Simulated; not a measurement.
Step 5 of the relaxation of Si on the C site in graphene, charge 0: positions (Å) and forces (eV/Å). Method: PBE, PAW (plane waves to 420 eV). 3×3×1 Γ-centred k-points, no spin polarisation. The relaxation began from host sites, with small random moves.

```
72
Lattice="14.7989 0.0000 0.0000 -7.3995 12.8162 0.0000 0.0000 0.0000 20.0000" Properties=species:S:1:pos:R:3:forces:R:3 pbc="T T T"
Si     0.0024     1.4209    10.5678   -0.1180   -0.1745    0.6113
C      1.4473     0.5914    10.2966   -0.4408    0.0958    0.0668
C     -1.2709     3.6487    10.1598   -0.0714   -0.1274   -0.0060
C     -0.0018     3.0840    10.2999    0.0953   -0.2343    0.0392
C     -2.4882     5.7265     9.9641    0.0628   -0.0524   -0.0147
C     -1.2582     5.0438    10.0236   -0.0113    0.1081   -0.0344
C     -3.7016     7.8285     9.9188   -0.0025    0.0022   -0.0174
C     -2.4720     7.1351     9.9249    0.0012    0.0145   -0.0142
C     -4.9150     9.9304     9.9567   -0.0327    0.1024   -0.0099
C     -3.6871     9.2402     9.9201    0.0161   -0.0147   -0.0127
C     -6.1088    12.0244    10.1555   -0.0045    0.0361   -0.0185
C     -4.8926    11.3375    10.0158    0.0611   -0.0712   -0.0279
C      2.5678     1.4121    10.1584   -0.0705    0.0157   -0.0132
C      3.7696     0.7009    10.0181    0.0196    0.0069   -0.0291
C      1.2725     3.6436    10.1622   -0.0396    0.0828   -0.0212
C      2.4889     2.8594    10.1349    0.1218   -0.0329   -0.0148
C      0.0009     5.7261     9.9949    0.0223    0.0031   -0.0137
C      1.2607     5.0432    10.0245   -0.0646   -0.0518   -0.0197
C     -1.2346     7.8394     9.9170    0.0086   -0.0062   -0.0194
C      0.0010     7.1372     9.9336   -0.0187   -0.0232   -0.0014
C     -2.4585     9.9592     9.9128    0.0046    0.0152   -0.0191
C     -1.2292     9.2558     9.9038   -0.0037   -0.0077   -0.0055
C     -3.6708    12.0859     9.9870    0.0064   -0.0114   -0.0120
C     -2.4485    11.3802     9.9273   -0.0306   -0.0109   -0.0008
C      4.9742     1.4246     9.9598   -0.0324   -0.0201   -0.0152
C      6.1859     0.7060     9.9217    0.0123    0.0160   -0.0129
C      3.7139     3.5652    10.0214   -0.0706   -0.0131    0.0100
C      4.9483     2.8495     9.9717    0.0070    0.0027   -0.0071
C      2.4888     5.7248     9.9640    0.0040    0.0082   -0.0156
C      3.7111     4.9917     9.9733    0.0142    0.0060   -0.0092
C      1.2360     7.8384     9.9174    0.0123    0.0272   -0.0204
C      2.4733     7.1345     9.9247   -0.0153   -0.0306   -0.0120
C      0.0010     9.9659     9.9024   -0.0062   -0.0116   -0.0188
C      1.2307     9.2553     9.9048    0.0100   -0.0024   -0.0058
C     -1.2231    12.0987     9.9134    0.0120    0.0048   -0.0189
C      0.0010    11.3859     9.9034    0.0027    0.0121   -0.0066
C      7.4013     1.4246     9.9193   -0.0387   -0.0020   -0.0173
C      8.6155     0.7063     9.9233    0.0301   -0.0114   -0.0145
C      6.1723     3.5626     9.9394    0.0036    0.0080    0.0007
C      7.4004     2.8479     9.9288    0.0127    0.0077   -0.0164
C      4.9407     5.6957     9.9392   -0.0027   -0.0022    0.0012
C      6.1712     4.9843     9.9381   -0.0013   -0.0169   -0.0167
C      3.7027     7.8276     9.9187    0.0034   -0.0070   -0.0171
C      4.9355     7.1165     9.9270    0.0025   -0.0081   -0.0156
C      2.4600     9.9590     9.9146    0.0032   -0.0107   -0.0204
C      3.6884     9.2387     9.9213   -0.0088    0.0133   -0.0135
C      1.2250    12.0991     9.9150   -0.0075   -0.0158   -0.0207
C      2.4504    11.3799     9.9294    0.0050    0.0067   -0.0030
C      9.8282     1.4239     9.9613   -0.0009    0.0435   -0.0180
C     11.0329     0.7029    10.0176    0.0615   -0.0967   -0.0228
C      8.6287     3.5625     9.9408   -0.0059    0.0109   -0.0004
C      9.8527     2.8494     9.9730    0.0058   -0.0039   -0.0095
C      7.4007     5.6935     9.9327   -0.0074    0.0126    0.0058
C      8.6299     4.9842     9.9394   -0.0020   -0.0126   -0.0181
C      6.1684     7.8224     9.9369    0.0153    0.0005    0.0008
C      7.4002     7.1128     9.9367    0.0084    0.0131   -0.0172
C      4.9166     9.9287     9.9574   -0.0080    0.1010   -0.0132
C      6.1633     9.2390     9.9680   -0.0028    0.0074   -0.0082
C      3.6728    12.0848     9.9876   -0.0673    0.0895   -0.0149
C      4.8908    11.3357    10.0153    0.0390   -0.0967   -0.0272
C     12.2378     1.4133    10.1544   -0.0004   -0.0984   -0.0085
C     13.3566     0.5849    10.2918    0.4317    0.4269    0.0933
C     11.0877     3.5648    10.0215   -0.0153    0.0313    0.0010
C     12.3109     2.8603    10.1319    0.0398   -0.0090   -0.0013
C      9.8600     5.6962     9.9409   -0.0017   -0.0117   -0.0002
C     11.0896     4.9927     9.9742   -0.0095   -0.0203   -0.0092
C      8.6317     7.8235     9.9373   -0.0060   -0.0342   -0.0002
C      9.8645     7.1169     9.9280    0.0062    0.0101   -0.0168
C      7.4001     9.9521    10.0160    0.0221   -0.0819   -0.0002
C      8.6380     9.2396     9.9679   -0.0372    0.0227   -0.0070
C      6.1073    12.0220    10.1534    0.0687   -0.0627   -0.0245
C      7.3993    11.3618    10.1287    0.0038    0.1338    0.0003
```

The cell's energy here lies 0.47 eV above the relaxed end, reached after 11 steps.
